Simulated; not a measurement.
**TiB2, point defects**

Start from a 24-atom supercell of TiB2 (space group P6/mmm, No. 191; a = 3.017 Å, c = 3.185 Å) at its relaxed geometry.

One neutral defect a cell, atoms relaxed at fixed cell. The antisite B starts on the Ti site but relaxes far off its centre, within the Ti layer; its own shift is not counted among those of the host atoms.

Method: Kohn–Sham DFT with the PBEsol functional, run with PAW and 420 eV plane waves, without spin-orbit coupling, earlier PAW set.

```json
[
 {"variant": "perfect supercell", "largest displacement of a host atom from its site in the perfect cell": "–", "pressure": "0.0 GPa"},
 {"variant": "B on a Ti site (antisite)", "largest displacement of a host atom from its site in the perfect cell": "0.13 Å", "pressure": "…"},
 {"variant": "H interstitial (started 1.59 Å from the nearest host atom)", "largest displacement of a host atom from its site in the perfect cell": "0.06 Å", "pressure": "…"},
 {"variant": "B vacancy", "largest displacement of a host atom from its site in the perfect cell": "…", "pressure": "-0.6 GPa"},
 {"variant": "Ca on a Ti site", "largest displacement of a host atom from its site in the perfect cell": "0.06 Å", "pressure": "…"}
]
```

Problem. Complete the table.

Solution. 
- B on a Ti site (antisite), pressure: -1.0 GPa
- H interstitial (started 1.59 Å from the nearest host atom), pressure: 3.7 GPa
- B vacancy, largest displacement of a host atom from its site in the perfect cell: 0.04 Å
- Ca on a Ti site, pressure: 10.3 GPa

In so small a cell the defect repeats every few ångströms: this is an ordered compound, not a dilute defect. TiB2 is a metal; the supercells were solved on a 6×6×6 k-mesh. The final runs are not spin-polarised.
